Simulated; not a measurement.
Mn4N (space group Pm-3m, No. 221; ferrimagnetic; a cell from a computed database, its experimental status unchecked)

```
Mn4N
1.0
    3.68554     0.00000     0.00000
    0.00000     3.68554     0.00000
    0.00000     0.00000     3.68554
Mn N
4 1
Cartesian
  0.00000   0.00000   0.00000
  1.84277   1.84277   0.00000
  0.00000   1.84277   1.84277
  1.84277   0.00000   1.84277
  1.84277   1.84277   1.84277
```

Computed with PBEsol/PAW, without spin-orbit coupling. k-mesh 13×13×13 (Γ-centred); smearing 0.05 eV (Fermi–Dirac).

| Property | Result |
|---|---|
| Volume per atom | 10.01 Å³ |
| Density | 7.75 g/cm³ |
| Band gap | zero |
| Magnetic state | ferrimagnetic (corner Mn 2.98 μB, each face-centre Mn -0.46 μB) |
| Total energy | -3170.959 eV/atom (σ→0; compares only within this code and set-up) |

The magnetic state is the one reached from the starting moments; the real material's order can differ, and small cells can't hold many antiferromagnetic ones. Whether these cells are dynamically stable was not tested. Starting moments died away, wholly or in part, for the base; another magnetic solution may exist.
